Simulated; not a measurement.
Consider a 16-atom cell of (Cu,Ag)GaSe2 started in the chalcopyrite structure, site fractions Cu 0.750, Ag 0.250, short-range order -0.33 in the first shell of the mixed sites (0 is random, a negative value favours unlike neighbours), space group P-4 at the end, an ordered arrangement that its symmetry holds. Its start:

```xyz
16
Lattice="5.7665 0.0000 0.0000 0.0000 5.7665 0.0000 0.0000 0.0000 11.2617" Properties=species:S:1:pos:R:3 pbc="T T T"
Cu     0.0000     0.0000     0.0000
Ag     2.8832     2.8832     5.6308
Cu     0.0000     2.8832     2.7628
Cu     2.8832     0.0000     8.4989
Ga     0.0000     0.0000     5.6308
Ga     2.8832     2.8832     0.0000
Ga     2.8832     0.0000     2.7529
Ga     0.0000     2.8832     8.5088
Se     1.3924     1.3483     7.1526
Se     4.3684     4.3255     1.3825
Se     4.3255     1.3981     9.8792
Se     1.3483     4.3741     4.1091
Se     1.3981     1.4410     1.3825
Se     4.3741     4.4181     7.1526
Se     4.4181     1.3924     4.1091
Se     1.4410     4.3684     9.8792
```

The mixing enthalpy is taken against the end members in the chalcopyrite type, relaxed in the same cell and mesh.

The numbers are results of PBE (plane waves to 420 eV, PAW), not measurements. No spin–orbit coupling; PBE gaps are too small against experiment. Its k-point mesh 4×4×2, Fermi–Dirac width 0.01 eV.

```csv
end member,weight,volume per atom (Å³),PBE gap (eV)
CuGaSe2,0.750,22.65,0.00
AgGaSe2,0.250,25.75,0.22
```

Predict the alloy's volume, bond lengths, mixing enthalpy and gap.


| Quantity | Result |
|---|---|
| volume per atom | 23.40 Å³ |
| Ga–Se bonds | 2.472 Å on average, from 2.468 to 2.480 (16) |
| Cu–Se bonds | 2.443 Å on average, from 2.439 to 2.451 (12) |
| Ag–Se bonds | 2.610 Å on average, from 2.610 to 2.610 (4) |
| mixing enthalpy per site of the mixed sublattice | 32 meV |
| departure of the mean lattice parameter from Vegard's line | under 0.15 %, inside the noise of the relaxations |
| PBE gap over the mesh and listed points off it | closed or nearly so |
